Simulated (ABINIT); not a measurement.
# A short convergence ladder for I (Cmce, 4 atoms in the cell)

```xyz
4
Lattice="2.4022 -3.6459 0.0000 2.4022 3.6459 0.0000 0.0000 0.0000 9.8194" Properties=species:S:1:pos:R:3 pbc="T T T"
I      4.0645     0.0000     8.6705
I      3.1421     0.0000     3.7608
I      1.6623     0.0000     6.0586
I      0.7399     0.0000     1.1489
```

Base method: PBE, PAW (JTH v2.0 PBE PAW) (plane waves; ABINIT).

Base settings: pseudos = [I.GGA_PBE-JTH.xml]; ecut = 20 Ha; pawecutdg = 40 Ha; pawxcdev = 0; occopt = 3; tsmear = 0.02 eV; ngkpt = 3 3 1; nshiftk = 1; shiftk = 0 0 0; potentials = JTH v2.0 PBE PAW.

Core times come from one kind of shared machine, to one figure; runs under 30 s give none.

**The force threshold of a relaxation**

On I (Cm, 4 atoms in the cell): one atom moved by 0.15 angstrom.

In this ladder: ionmov = 22; ntime = 40.

The mesh stays at the base's, so the ladder's end is converged at best in this setting alone.

Only quantities that move along the ladder and can be compared are tabulated; the gap is left out on so coarse a mesh.

| tolmxf | free energy less the last step's (meV/atom) | largest force left (eV/Å) | relaxation steps | core time / last (rough) |
|---|---|---|---|---|
| 0.00389 Ha/bohr | 3.42 | 0.2113 | 4 | 0.3 |
| 0.00194 Ha/bohr | 0.44 | 0.0843 | 8 | 0.5 |
| 0.000972 Ha/bohr | 0.13 | 0.0425 | 11 | 0.7 |
| 0.000583 Ha/bohr | 0.05 | 0.0218 | 12 | 0.6 |
| 0.000389 Ha/bohr | 0.03 | 0.0196 | 14 | 0.8 |
| 9.72e-05 Ha/bohr | 0.00 | 0.0023 | 19 | 0.9 |
| 1.94e-05 Ha/bohr | 0.00 | 0.0011 | 21 | 1 |

Coarsest tolmxf that holds the largest force left within 0.005 eV/Å of the last step, with all finer ones: 9.72e-05 Ha/bohr; the step before is off by 0.018 eV/Å.

Coarsest tolmxf that holds the free energy within 0.5 meV/atom of the last step, with all finer ones: 0.00194 Ha/bohr; the step before is off by 3.4 meV/atom.

On the base run: the starting cell has typed, rounded lattice constants, without a prior relaxation at this level. Its lattice was rescaled by up to half a per cent.
